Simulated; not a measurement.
Model: Si(100) 2x1 dimer surface, one row of 4 dimers, 5 layers, bottom layer H-capped and fixed, every top atom capped by H; cell 7.7 x 15.3 Å; two neighbouring H replaced by SH; about 5 Å thick over the host's atoms, 24 atoms held; the lower dihydride is canted and the layers over it are shifted sideways by a few tenths of an Å, alike in all states. Method: PBE-D3(BJ) (plane waves to 420 eV, PAW). k mesh 2 x 1 x 1. The slab states were run without spin polarisation. Results hold for this slab, coverage and mesh. Barriers come from a climbing-image nudged elastic band between relaxed ends, or a saddle search from its top (force threshold 0.05 eV/Å), without zero-point or thermal terms. A partial Hessian shows a single imaginary mode at the top, within the atoms moved. The ends were relaxed from one prepared geometry each.

Consider this step: the surface fragment of GeH4 exchanges a second ligand with a neighbouring S-H group, starting from the surface left by an earlier step (GeH4 exchanges a ligand with a surface S-H group and H2 forms), after H2 has left.

Start:

| atom | x (Å) | y (Å) | z (Å) |
|---|---|---|---|
| Si(32) | 1.699 | 8.305 | 7.621 |
| S(62) | 4.902 | 7.804 | 9.537 |
| S(64) | 1.135 | 8.257 | 9.707 |
| H(65) | 2.430 | 8.016 | 10.088 |
| Ge(a0) | 5.368 | 9.772 | 10.521 |
| H(a2) | 6.000 | 9.369 | 11.861 |
| H(a3) | 4.063 | 10.557 | 10.728 |
| H(a4) | 6.357 | 10.545 | 9.638 |

End:

| atom | x (Å) | y (Å) | z (Å) |
|---|---|---|---|
| Si(32) | 1.657 | 8.311 | 7.610 |
| S(62) | 4.803 | 8.252 | 9.655 |
| S(64) | 0.958 | 8.266 | 9.660 |
| H(65) | 2.955 | 10.581 | 11.019 |
| Ge(a0) | 6.710 | 9.446 | 9.581 |
| H(a2) | 6.707 | 10.279 | 10.875 |
| H(a3) | 2.951 | 11.257 | 11.349 |
| H(a4) | 6.709 | 10.283 | 8.283 |

Question: Give the geometry at the top of the path.

Answer: 
```csv
atom,x (Å),y (Å),z (Å)
Si(32),1.73,8.38,7.75
S(62),5.35,7.51,9.20
S(64),1.29,8.73,9.82
H(65),3.00,9.52,10.13
Ge(a0),5.84,9.42,10.12
H(a2),6.18,9.45,11.62
H(a3),3.86,9.83,10.25
H(a4),6.17,10.61,9.22
```
It lies 1.44 eV over the start.
